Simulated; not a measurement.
Starting structure for H on the 1x1 (0001) surface of beta Si3N4 (cut with top plane 4 N + 3 Si), one in a 1x1 cell, started at the site 'top N #2'.

Host crystal: beta Si3N4, with a band gap (PBE, scalar-relativistic without spin-orbit coupling).

```xyz
43
Lattice="7.6637 0.0000 0.0000 -3.8319 6.6370 0.0000 0.0000 0.0000 26.5000" Properties=species:S:1:pos:R:3 pbc="T T T"
N     -2.4096     4.6870     9.5380
N      0.9776     2.2067     9.5380
N      1.4320     6.3803     9.5380
N      3.8319     2.2123     9.3340
Si     2.3494     1.4067     9.8190
Si     3.8754     3.8990     9.8190
Si     5.2708     1.3313     9.8190
N      0.0000     4.4246    10.9932
N      2.4867     0.2481    11.0711
N      2.8034     4.3594    11.0711
N      6.2055     2.0295    11.0711
Si    -1.5884     5.1376    10.9494
Si     0.1768     2.6926    10.9494
Si     1.4116     5.4438    10.9494
N     -2.4235     4.7034    12.4842
N      0.9703     2.1864    12.4842
N      1.4532     6.3841    12.4842
N      3.8319     2.2123    12.5000
Si     2.4047     1.1944    12.5638
Si     3.6639     3.9572    12.5638
Si     5.4269     1.4853    12.5638
N      0.0000     4.4246    14.0000
N      2.3787     0.2529    14.0158
N      2.8615     4.4505    14.0158
N      6.2554     1.9335    14.0158
Si    -1.5951     5.1516    13.9362
Si     0.1679     2.6798    13.9362
Si     1.4271     5.4425    13.9362
N     -2.3736     4.6075    15.4289
N      1.0285     2.2776    15.4289
N      1.3452     6.3888    15.4289
N      3.8319     2.2123    15.5068
Si     2.4203     1.1932    15.5506
Si     3.6551     3.9444    15.5506
Si     5.4202     1.4994    15.5506
N      0.0000     4.4246    17.1660
N      2.3998     0.2567    16.9620
N      2.8542     4.4303    16.9620
N      6.2415     1.9500    16.9620
Si    -1.4389     5.3057    16.6810
Si    -0.0435     2.7380    16.6810
Si     1.4825     5.2303    16.6810
H      2.3998     0.2567    18.0060
```

Computed with PBE (plane waves to 420 eV, PAW).

Model: 43-atom slab, 7.8 Å thick at the start under the adsorbate (thin: gaps and levels are the slab's own), 3x3x1 mesh, Fermi-Dirac 0.01 eV, dipole correction, 21 atoms held, the rest relaxed; no symmetry held; spin-polarised, no spin-orbit, no U, no dispersion correction. Held atoms (counted from 1): 1, 2, 3, 4, 5, 6, 7, 8, 9, 10, 11, 12, 13, 14, 15, 16, 17, 18, 19, 20, 21.

Question: Which atoms move most when this structure relaxes, how far, and what energy is gained?

Answer: the energy falls by 1.80 eV. The run ends with a moment of 1.0 μB a cell. At the end it is bonded to N. In PBE it is, or lies within 0.03 eV of, the lowest of the starts that converged. Moves over a fifth of the largest (Å, atoms counted from 1):

| atom | Δx | Δy | Δz |
|---|---|---|---|
| H43 | 0.40 | 0.40 | -0.29 |
| Si40 | -0.26 | -0.18 | 0.31 |

Path of the relaxation:

```csv
step,E − E_final (eV),largest force component (eV/Å)
1,1.800,5.267
2,0.742,2.656
3,0.199,0.903
4,0.070,0.894
6,0.006,0.333
7,0.002,0.262
9,0.000,0.031
10,0.000,0.007
```
